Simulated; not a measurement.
**Al2O3, point defects**

Take a 10-atom supercell of Al2O3 in the corundum structure (space group R-3c, No. 167; a = 4.7577 Å, c = 12.9923 Å (hexagonal axes)) at its relaxed geometry as the base.

One neutral defect a cell, atoms relaxed at fixed cell.

Computed with plane-wave PAW DFT at the r2SCAN level (unnamed code 500 eV), without spin-orbit coupling, earlier PAW set.

```csv
case,largest displacement of a host atom from its site in the perfect cell,pressure
perfect supercell,–,0.0 GPa
"O vacancy, symmetric start",0.08 Å,-2.8 GPa
Al on a O site (antisite),1.06 Å,52.6 GPa
Li interstitial (started 1.92 Å from the nearest host atom),0.47 Å,24.6 GPa
Al vacancy,0.33 Å,10.4 GPa
```

Perfect corundum is non-magnetic; other spin states of the defect cells were not ruled out. In so small a cell the defect repeats every few ångströms: this is an ordered compound, not a dilute defect. The mesh was chosen for an insulator and is coarse for any gapless defect cell. Defects with a symmetric start kept the site's symmetry and may sit on a saddle; the others started slightly shaken. Seeded moments were not kept for O vacancy, Al on a O site (antisite) and Li interstitial (started 1.92 Å from the nearest host atom).
